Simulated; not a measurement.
Structure of amorphous Si24O47F2 (periodic cell):

```
CELL_PARAMETERS angstrom
     10.86610     0.26117     0.04549
      0.26117     9.72129     0.06583
      0.04549     0.06583    10.43975
ATOMIC_POSITIONS crystal
  Si 0.78144 0.29298 0.74236
  Si 0.55137 0.65917 0.71223
  Si 0.51136 0.15743 0.39684
  Si 0.47524 0.98499 0.93299
  Si 0.15820 0.79729 0.40119
  Si 0.51129 0.34915 0.63571
  Si 0.92236 0.15079 0.07857
  Si 0.45883 0.68642 0.00661
  Si 0.93053 0.02847 0.67405
  Si 0.14143 0.55870 0.40164
  Si 0.35643 0.17081 0.14334
  Si 0.93822 0.51740 0.59635
  Si 0.14267 0.07350 0.51949
  Si 0.13353 0.04898 0.24402
  Si 0.53232 0.84481 0.48075
  Si 0.32764 0.15378 0.73823
  Si 0.73007 0.67482 0.11270
  Si 0.11344 0.05926 0.88570
  Si 0.75872 0.92879 0.96877
  Si 0.59694 0.38763 0.27046
  Si 0.73273 0.61359 0.39314
  Si 0.83378 0.76100 0.72776
  Si 0.77118 0.40123 0.03184
  Si 0.33307 0.47294 0.18485
  O  0.49461 0.64265 0.85754
  O  0.87705 0.30926 0.10995
  O  0.86071 0.89105 0.62785
  O  0.14913 0.90434 0.51908
  O  0.58052 0.66995 0.09757
  O  0.62238 0.95626 0.90856
  O  0.84184 0.83765 0.86616
  O  0.78712 0.63538 0.25119
  O  0.25956 0.12262 0.60222
  O  0.35177 0.59946 0.08002
  O  0.15285 0.13568 0.37478
  O  0.65016 0.29230 0.67009
  O  0.45295 0.10684 0.03737
  O  0.84109 0.58076 0.49288
  O  0.94367 0.64023 0.70398
  O  0.04452 0.98519 0.77009
  O  0.70032 0.68724 0.71901
  O  0.40361 0.13872 0.29058
  O  0.41433 0.84852 0.99397
  O  0.17689 0.88809 0.27067
  O  0.04644 0.69329 0.36386
  O  0.55089 0.01131 0.46997
  O  0.76111 0.83376 0.09643
  O  0.21705 0.16549 0.84318
  O  0.47305 0.27675 0.50169
  O  0.33090 0.33189 0.10370
  O  0.62131 0.22461 0.31230
  O  0.06936 0.47480 0.51756
  O  0.98954 0.07098 0.19942
  O  0.88415 0.38303 0.66845
  O  0.79918 0.56450 0.01467
  O  0.83086 0.13237 0.74458
  O  0.45474 0.45132 0.27444
  O  0.40361 0.29493 0.73330
  O  0.75379 0.34426 0.88811
  O  0.80732 0.07161 0.02166
  O  0.65822 0.47379 0.38369
  O  0.51661 0.51743 0.63898
  O  0.65263 0.75278 0.43396
  O  0.64773 0.39579 0.12270
  O  0.41988 0.02752 0.79147
  O  0.00012 0.11557 0.56206
  O  0.49420 0.78968 0.62402
  O  0.24850 0.66304 0.45028
  O  0.01995 0.16167 0.96236
  O  0.22248 0.10615 0.13309
  O  0.20670 0.47990 0.27729
  F  0.16526 0.92807 0.96464
  F  0.42522 0.82274 0.38081
```

Methods: PBE, scalar-relativistic without spin-orbit coupling; r2SCAN, scalar-relativistic without spin-orbit coupling; HSE06, scalar-relativistic without spin-orbit coupling. Neutral PBE cell, which sets geometry, pressure and energy: sampling: a 2×2×2 Γ-centred mesh; Fermi-Dirac width 0.02 eV; no spin polarisation. Exact exchange is cut at the faces of this 10 Å cell, which leaves hybrid gaps a finite-size error.

Preparation: random packing, a CHGNet melt and quench, and a DFT relaxation. O and F atoms were pushed apart under 1.9 Å during the dynamics, to hinder bonds among them. The hot cell started wider than the set density and was brought back towards it in steps. It is the lowest in DFT energy of 2 quenches. It is a model cell: composition and starting density were chosen by hand, and all elements were melted together. No dispersion term was used. Its density started from a set value of 2.21 and ended at 2.21 g/cm³. Cooling (nominally 480 K/ps over its main leg) ran many orders faster than in experiment, which tends to leave more defects and strain. One small periodic cell is one sample of the glass; other quenches scatter about these values. The volume was held where the preparation left it and the shape relaxed.

Q: Give the pressure, the energy against reference phases and the spacing of the highest filled and lowest empty levels.

A: 
- Pressure on a 2×2×2 Γ-centred mesh: 0.53 GPa
- Largest force and stress component on that mesh (the relaxation ran on the zone centre alone): 0.02 eV/Å and 0.5 GPa
- Energy relative to alpha cristobalite + SiF4 (I-43m) (lowest mix at this level among the phases computed, not always the ambient ones): 0.103 eV/atom
- Level gap on a 2×2×2 Γ-centred mesh (PBE): 5.13 eV
- Level gap at the zone centre (PBE): 5.13 eV
- Level gap at the zone centre (r2SCAN): 5.84 eV
- Level gap at the zone centre (HSE06): 6.96 eV
- Distance between the nearest levels spread over more than a fifth of the atoms or a third of the atoms of their main element (six at least) (PBE, zone centre): 5.28 eV

Q: At PBE and the zone centre, how localised are the states just below and above the Fermi level (participation number: the atoms over which a state spreads)?

A: The highest filled state is spread over 4.8 atoms' worth, largest on O45, with weights by element (charge in smoothed Voronoi cells) O 0.96, Si 0.03, F 0.01. The lowest empty state is spread over 58.3 atoms' worth, largest on Si10, with weights by element (charge in smoothed Voronoi cells) O 0.67, Si 0.30, F 0.03.

At PBE the levels at the filled edge of the gap are localised (band-tail or defect states).

Cut-offs for bonds: Si-Si 2.60 Å, Si-O 1.90 Å, Si-F 2.02 Å, O-O 1.58 Å, O-F 1.48 Å, F-F 1.37 Å. Two cations that share two anions don't count as bonded, nor two that share one unless they lie closer than Si-Si 2.38 Å.

Added carriers, by the program with PBE, scalar-relativistic without spin-orbit coupling on the zone centre alone. Charged cells keep the cell fixed and stand in a uniform background, with no image correction, at a width of 0.01 eV; where the count is odd the moment is locked at 1 μB, unless the neutral cell bore moments. Each starts from the undistorted neutral geometry alone. PBE's self-interaction favours spread-out carriers, so it can miss traps that a hybrid finds.

Q: What happens at PBE when the cell takes an extra electron and the atoms relax?

A: Relaxation lowers the charged cell by 0.02 eV. The largest moves are O52 0.05 Å, Si10 0.04 Å, F73 0.03 Å, Si12 0.03 Å. The level that holds the added charge spreads over 56.0 atoms' worth, most on Si10 (weight 0.05): a carrier spread over the cell. No bond crosses its cut-off with a change of over 0.15 Å. Made neutral again at that geometry, the cell lies +0.03 eV from the neutral start.

Q: What happens at PBE when the cell takes a hole and the atoms relax?

A: Relaxation lowers the charged cell by 0.04 eV. The largest moves are O47 0.06 Å, O61 0.06 Å, O28 0.05 Å, O70 0.04 Å. The level that was emptied spreads over 25.7 atoms' worth, most on O45 (weight 0.12): a carrier spread over the cell. No bond crosses its cut-off with a change of over 0.15 Å. Made neutral again at that geometry, the cell lies +0.05 eV from the neutral start.
